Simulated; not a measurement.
The parent structure is Ir in the fcc (Cu type) structure (space group Fm-3m, No. 225; a = 3.812 Å; relaxed with 0.1 eV smearing). Axes: x, y, z lie along the cube axes.

All numbers come from LDA (plane waves to 420 eV, PAW, spin-orbit coupling left out).

Strains are applied to the cell and any free atomic positions relax.

One change was made to it. Results:

```csv
quantity,base,after
energy relative to the base (free energy F),0 meV/atom,+0.4 meV/atom
shortest interatomic distance,2.695 Å,2.688 Å
"pressure (mean of the normal stresses, compression positive)",0.0 GPa,0.0 GPa
```

Which of these changes matches the shifts?
A. tensor shear ε_xy = +1.71 %
B. tensor shear ε_xy = +0.57 %
C. tensor shear ε_xy = +0.29 %
D. tensor shear ε_xy = +1.14 %
E. tensor shear ε_xy = +0.86 %

C, tensor shear ε_xy = +0.29 %. For comparison, the energy relative to the base in the other runs: tensor shear ε_xy = +1.14 % gives +6.5 meV/atom; tensor shear ε_xy = +0.86 % gives +3.7 meV/atom; tensor shear ε_xy = +1.71 % gives +15 meV/atom; tensor shear ε_xy = +0.57 % gives +1.6 meV/atom.

Stability against distortions was not tested. All final runs are without spin polarisation.

The program is a quantum-chemistry and plane-wave code.
